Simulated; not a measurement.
Worked example: self-consistent single point of MoW (Cmm2, 2 atoms in the cell) in the unnamed code.

Method: PBEsol, default PAW files made with PBE (plane waves; the unnamed code).

The change in words: lattice scaled by 0.98; kpoints.mp_grid.grid: 13 13 8 → 12 12 7; scf.occupations.width: 0.1 eV → 0.05 eV. Reference geometry:
```yaml
crystal:
  lattice:
    - [1.57139, -2.22313, 0.00000]
    - [1.57139, 2.22313, 0.00000]
    - [0.00000, 0.00000, 4.46416]
  atoms:
    - { symbol: Mo, position: [0.00000, 0.00000, 0.01120] }
    - { symbol: W, position: [0.50000, 0.50000, 0.50000] }
```

Reference input (self-consistent single point, DFT, PBEsol, plane waves, default PAW files made with PBE): basis.ecutwfc = 420 eV; kpoints.mp_grid.grid = 13 13 8; hamiltonian.xc = pbesol; hamiltonian.pseudopotentials = {kind: paw} (the program's default PAW files); scf.occupations.method = fermi_dirac; scf.occupations.width = 0.1 eV. This run's input differs from it in these lines:

Unnamed-code input:
```diff
@@ -3,5 +3,5 @@
   lattice:
-    - [1.57138900, -2.22312800, 0.00000000]
-    - [1.57138900, 2.22312800, 0.00000000]
-    - [0.00000000, 0.00000000, 4.46415700]
+    - [1.53996100, -2.17866500, 0.00000000]
+    - [1.53996100, 2.17866500, 0.00000000]
+    - [0.00000000, 0.00000000, 4.37487400]
   atoms:
@@ -12,3 +12,3 @@
 kpoints:
-  mp_grid: { grid: [13, 13, 8] }
+  mp_grid: { grid: [12, 12, 7] }
 hamiltonian:
@@ -17,3 +17,3 @@
 scf:
-  occupations: { method: fermi_dirac, width: 0.1 }
+  occupations: { method: fermi_dirac, width: 0.05 }
 output:
```

Output (repeated stretches shortened):

```
SCF iter   1: F=—  HF=-15153.940778 eV  |F-HF|=—  |Δ(HF+E_count)|=         —  Δρ=6.19e-3  dr2=2.14e-2  ethr=1.77e-3  ⟨swp⟩=5.3  Hψ=13775  notcnv=0
all-band conjugate gradients solve this SCF's bands
preconditioner: auto → none
SCF iter   2: F=—  HF=-15153.940089 eV  |F-HF|=—  |Δ(HF+E_count)|=   6.89e-4  Δρ=4.34e-3  dr2=1.30e-2  ethr=7.64e-5  ⟨swp⟩=1.1  Hψ=4484  notcnv=0
SCF iter   3: F=—  HF=-15153.938553 eV  |F-HF|=—  |Δ(HF+E_count)|=   1.54e-3  Δρ=8.41e-4  dr2=1.62e-4  ethr=4.65e-5  ⟨swp⟩=1.6  Hψ=3272  notcnv=0
SCF iter   4: F=—  HF=-15153.938488 eV  |F-HF|=—  |Δ(HF+E_count)|=   6.50e-5  Δρ=2.82e-4  dr2=3.30e-5  ethr=5.77e-7  ⟨swp⟩=2.0  Hψ=5282  notcnv=0
SCF iter   5: F=—  HF=-15153.938467 eV  |F-HF|=—  |Δ(HF+E_count)|=   2.11e-5  Δρ=1.53e-4  dr2=1.82e-5  ethr=1.18e-7  ⟨swp⟩=2.2  Hψ=5095  notcnv=0
SCF iter   6: F=—  HF=-15153.938463 eV  |F-HF|=—  |Δ(HF+E_count)|=   4.15e-6  Δρ=4.81e-5  dr2=1.31e-6  ethr=6.49e-8  ⟨swp⟩=2.0  Hψ=4102  notcnv=0
SCF iter   7: F=-15153.938462 eV  HF=-15153.938463 eV  |F-HF|=2.82e-8  |Δ(HF+E_count)|=   2.80e-7  Δρ=9.25e-6  dr2=3.78e-8  ethr=3.57e-10  ⟨swp⟩=3.2  Hψ=12443  notcnv=0
SCF 1 converged in 7 iterations: F = -15153.938462 eV  dr2 = 3.78e-8
Free energy (F): -15153.938462 eV
Internal energy: -15153.931985 eV  (E = F + TS)
E sigma→0 (E₀):  -15153.935224 eV
Entropy (-TS):   -0.006478 eV (-3.239 meV/atom)
Fermi energy:    23.484886 eV
--- Forces (eV/Å), atoms counted from 1 ---
  atom   1  Mo     0.00000000    -0.00000000    -0.88690397
  atom   2  W     -0.00000000     0.00000000     0.88693521
--- Stress (GPa, compression-positive) ---
       19.145912       0.000000       0.000000
        0.000000      19.771719       0.000000
        0.000000       0.000000      18.188810
  P = ⅓ Tr σ = 19.0355 GPa (190.355 kbar)
  The stress holds the Pulay correction. Without it, at fixed plane waves, as pw.x and ABINIT print it: P = 18.9837 GPa
```

The run converged in 7 iterations. Against the reference run the free energy goes up by 54.0 meV/atom, the pressure goes from -1.21 to 19.04 GPa and the largest force goes from 0.719 to 0.887 eV/Å.

The starting cell comes from a database of computed structures (which also holds hypothetical and non-ambient phases and stackings), without a prior relaxation at this level. Its lattice was rescaled by up to half a per cent. One atom was moved a little off its site on purpose. For this run, on top of that: lattice scaled by 0.98. Spin polarisation is off. With a pressure of about 19 GPa the cell is away from its equilibrium volume at this level. The unnamed code's pressure includes its estimate of the finite-basis (Pulay) stress.
